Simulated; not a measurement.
**BeSe: strain along the normal**

BeSe (zinc blende, F-43m, 17.349 Å³/atom at rest) under an equal strain ε in the (001) plane with the normal axis free, as in a coherent film. PBE in a plane-wave DFT program (PAW, default set), 420 eV, 11×11×11 Γ-centred mesh, Fermi-Dirac smearing 0.05 eV; ions are relaxed within the symmetry of each cell.

Here s stands for strain and y for normal strain.

| strain (%) | normal strain (%) |
|---|---|
| -1.50 | 1.15 |
| -1.00 | 0.77 |
| -0.50 | 0.39 |
| 0.00 | 0.00 |
| 0.50 | -0.38 |
| 1.00 | -0.77 |
| 1.50 | -1.16 |
| 3.00 | ? |

Task: Fit y against s with a straight line, and predict the withheld value at s = 3.00.

Result: Means: s 0, y 0.000. About the means, the sum of products is -5.3900 and the sum of squares of s is 7.0000; the slope is their ratio. Least squares gives y = 0.000 - 0.7700·s. Residuals (row less fit): -0.005, 0.000, 0.005, 0.000, 0.005, 0.000, -0.005; standard error 0.004 (degrees of freedom: 5). The slope, -0.77 ± 0.00, is the elastic response of the normal axis, −2C12/C11 for this plane. At the withheld row, y = 0.000 - 0.7700 × 3.0 = -2.310%. The calculation gives -2.36%, 0.050% below the prediction (1.4 % of the range of y, the withheld value included). The row lies outside the fitted rows, so this is an extrapolation. The fitted rows scatter only by rounding.

One order more, fitted to all 13 runs of the series, follows each within 0.01, so the miss is the next term of a smooth law. Rows are the converged runs of the series near zero and its far end; series whose fitted rows scatter by over a few per cent of the range, as at a crossing or softening among them, aren't shown in this form. Most that stay on the fit to the last digits aren't either.
